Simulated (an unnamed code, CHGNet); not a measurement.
## NiAs-type CoSb: properties by level of theory

```json
[
 {"level (code)": "CHGNet 0.3.0", "lattice constant a (Å)": "3.972", "lattice parameter c (Å)": "5.091"},
 {"level (code)": "LDA (unnamed code)", "lattice constant a (Å)": "3.789", "lattice parameter c (Å)": "5.081"},
 {"level (code)": "PBEsol (unnamed code)", "lattice constant a (Å)": "3.825", "lattice parameter c (Å)": "5.119"},
 {"level (code)": "r²SCAN (unnamed code)", "lattice constant a (Å)": "3.848", "lattice parameter c (Å)": "5.154"},
 {"level (code)": "r²SCAN+SOC (unnamed code)", "lattice constant a (Å)": "3.849", "lattice parameter c (Å)": "5.155"}
]
```

The unnamed code's density-functional and Hartree–Fock values are scalar-relativistic unless marked +SOC, with PAW data made under PBE.

The crystal itself was run without spin with LDA, PBEsol, r²SCAN; a magnetic state was not tried in these runs.

Static lattice: no zero-point or thermal effects.

The unnamed code is a quantum-chemistry and plane-wave program.
